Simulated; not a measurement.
Consider this model of liquid or glassy (it is in mid-quench) Hf18O30N4. The frame is taken from the quench, at a set temperature of 1485 K (mean kinetic temperature of the ramp that ends there 1618 K), run with the CHGNet potential and a short-range wall. O and N atoms were pushed apart under 1.9 Å during the dynamics, to hinder bonds among them. The volume is set by the preparation, not predicted. It is a model cell: composition and starting density were chosen by hand, and all elements were melted together. The stretch lasted under a few ps.

```
CELL_PARAMETERS angstrom
      8.77437     0.00000     0.00000
      0.00000     8.77437     0.00000
      0.00000     0.00000     8.77437
ATOMIC_POSITIONS crystal
  Hf 0.24420 0.95279 0.36113
  Hf 0.60489 0.15166 0.38105
  Hf 0.94422 0.56406 0.82421
  Hf 0.31603 0.23436 0.92862
  Hf 0.19846 0.63883 0.10838
  Hf 0.47850 0.91479 0.99193
  Hf 0.05756 0.95894 0.81279
  Hf 0.87071 0.91468 0.14819
  Hf 0.58413 0.77129 0.34866
  Hf 0.75205 0.16634 0.91404
  Hf 0.94256 0.26483 0.59772
  Hf 0.69993 0.84248 0.68718
  Hf 0.31668 0.71815 0.65543
  Hf 0.59271 0.48289 0.08385
  Hf 0.96464 0.27969 0.20469
  Hf 0.30957 0.38433 0.36099
  Hf 0.98694 0.70959 0.45319
  Hf 0.60609 0.45928 0.69048
  O  0.45263 0.41038 0.88628
  O  0.18421 0.64841 0.84139
  O  0.82697 0.19250 0.39876
  O  0.59950 0.69939 0.13095
  O  0.78407 0.69507 0.31629
  O  0.36657 0.48457 0.13165
  O  0.73137 0.90600 0.92766
  O  0.60762 0.95916 0.53553
  O  0.38043 0.78192 0.44920
  O  0.58808 0.27149 0.58932
  O  0.01108 0.78887 0.98813
  O  0.47729 0.82208 0.78287
  O  0.17911 0.22495 0.10837
  O  0.71812 0.58648 0.87783
  O  0.54222 0.34674 0.27965
  O  0.34646 0.15422 0.33917
  O  0.05031 0.48292 0.06264
  O  0.60017 0.97771 0.22399
  O  0.31879 0.85585 0.17238
  O  0.60179 0.66263 0.55568
  O  0.93341 0.50919 0.58413
  O  0.81782 0.33626 0.76907
  O  0.12654 0.21702 0.73344
  O  0.10937 0.32469 0.42058
  O  0.84159 0.08160 0.73534
  O  0.37755 0.46431 0.59614
  O  0.01303 0.90085 0.33507
  O  0.14629 0.58886 0.32725
  O  0.78844 0.34111 0.08329
  O  0.26907 0.97200 0.88933
  N  0.51323 0.13281 0.97163
  N  0.15528 0.88972 0.59387
  N  0.93509 0.09727 0.06886
  N  0.91160 0.75694 0.66286
```

The numbers are results of PBE, scalar-relativistic without spin-orbit coupling (plane waves to 420 eV, PAW), not measurements. Sampling: one k-point at (1/4, 1/4, 1/4); Fermi-Dirac width 0.1 eV; no spin polarisation.

Task: What static pressure (without the ions' kinetic part) does the frame have on this sampling and cutoff?

Result: 37.7 kbar

Task: Which atoms bear the largest forces, and how large is the r.m.s. force component?

Result: Hf8 (5.64 eV/Å along [-0.34, -0.91, -0.22]), O23 (4.94 eV/Å along [0.97, 0.02, 0.25]), O43 (4.64 eV/Å along [0.45, -0.60, -0.67]), O26 (4.02 eV/Å along [-0.03, 0.43, -0.90]), Hf12 (3.94 eV/Å along [0.19, -0.18, 0.97]), Hf10 (3.75 eV/Å along [-0.49, -0.21, 0.85]), O40 (3.67 eV/Å along [-0.18, 0.84, 0.52]), O42 (3.50 eV/Å along [-0.80, -0.59, -0.07]). The r.m.s. component is 1.54 eV/Å.
